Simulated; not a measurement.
Start of a relaxation of (Ru,Ir) alloy cell IrRu (hexagonal close-packed start), prepared with a machine-learned potential:

```
CELL_PARAMETERS angstrom
      0.00000    -4.75323    -4.35909
      0.00000     4.75527    -4.36130
      5.48851    -0.00102     4.36020
ATOMIC_POSITIONS crystal
  Ru 0.59177 0.42519 0.25030
  Ru 0.21096 0.54474 0.99964
  Ir 0.70758 0.03868 0.00051
  Ru 0.33760 0.17170 0.75210
  Ru 0.45491 0.78942 0.50229
  Ir 0.95789 0.29088 0.49698
  Ir 0.07777 0.91164 0.24942
  Ir 0.83207 0.66454 0.74877
  Ir 0.53909 0.20610 0.49698
  Ir 0.17165 0.33778 0.24942
  Ru 0.65854 0.82511 0.25030
  Ir 0.29292 0.96183 0.00051
  Ru 0.41450 0.58040 0.75210
  Ir 0.91670 0.08423 0.74877
  Ru 0.04737 0.71287 0.50229
  Ru 0.78868 0.45490 0.99964
```

All values below come from PBE (plane waves to 420 eV, PAW). Scalar-relativistic, without spin–orbit coupling; the runs are not spin-polarised. Its k-point mesh 6×6×6, Fermi–Dirac width 0.05 eV.

Held fixed: nothing of the cell; free forces relaxed under 0.03 eV/Å.

### Question
What does it relax into, and how much energy is released?

### Answer
The energy falls by 0.097 eV, and the end has space group C2, which the start had and the run cannot lower.

```
CELL_PARAMETERS angstrom
      0.00000    -4.74527    -4.35185
      0.00000     4.74081    -4.34697
      5.48181     0.00223     4.34941
ATOMIC_POSITIONS crystal
  Ru 0.58375 0.41915 0.24839
  Ru 0.21150 0.54210 0.00150
  Ir 0.70503 0.04153 0.99802
  Ru 0.33495 0.16826 0.75145
  Ru 0.45705 0.79021 0.49841
  Ir 0.96008 0.29379 0.50211
  Ir 0.08307 0.91390 0.25189
  Ir 0.83149 0.66542 0.74824
  Ir 0.54203 0.20832 0.50211
  Ir 0.16883 0.33799 0.25189
  Ru 0.66464 0.82924 0.24839
  Ir 0.29299 0.95649 0.99802
  Ru 0.41649 0.58319 0.75145
  Ir 0.91675 0.08282 0.74824
  Ru 0.04136 0.70820 0.49841
  Ru 0.79000 0.45940 0.00150
```
